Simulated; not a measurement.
O on the 1x1 (10-10) surface of wurtzite ZnO (cut with top plane O + Zn), one in a 2x1 cell, started at the site 'top Zn #2'

Method: PBE (plane waves to 420 eV, PAW).

Slab: 33 atoms, 9.4 Å thick at the start under the adsorbate (thin: gaps and levels are the slab's own); k 3x4x1, smearing 0.01 eV, dipole-corrected; 16 atoms held, the rest relaxed; held to the start's symmetry, so lower structures may exist; spin-polarised, ending with about 2.0 μB a cell; orders that need a larger cell were not tried, no spin-orbit, no U, no dispersion correction. At the end it is bonded to Zn. In PBE this state lies 1.59 eV over the lowest of the starts that converged ('hollow O', where the adsorbate paired with a surface O atom).

```
Property                                                                                                                Result
--------------------------------------------------------------------------------------  --------------------------------------
adsorption energy against ½ O2(g)                                                                                      2.60 eV
change of the step from the bottom to the top vacuum level, against the clean slab                                     0.83 eV
energy released by relaxation                                                                                          0.50 eV
height of the binding atom over the mean of the host atoms within 0.3 Å of the top one                                 1.534 Å
magnetic moment of the cell                                                                                            2.00 μB
nearest host atoms of the binding atom                                                  Zn at 2.13 Å, O at 2.44 Å, O at 2.44 Å
largest move of a host atom                                                                                             0.17 Å
cost                                                                                              very roughly 30 core-minutes
```

A negative adsorption energy means that the adsorbate is more stable on the surface than in its reference.
